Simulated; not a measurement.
System: Ca(OH)2 (P-3m1, No. 164). Method: PBE-D3(BJ) (PAW).

Numerical settings: plane-wave cutoff 500 eV, scalar-relativistic PAW data made under PBE.

Computed at the level's own relaxed cell.

Problem. Predict the equilibrium volume per atom, lattice constant a and c axis length.

Solution. 
- equilibrium volume per atom: 10.64 Å³/atom
- lattice constant a: 3.587 Å
- c axis length: 4.775 Å

Note: the relaxation could not lower the start's symmetry, so the cell can be a saddle point above a distorted one.

Computing time: about 60 core-seconds (a rough figure).
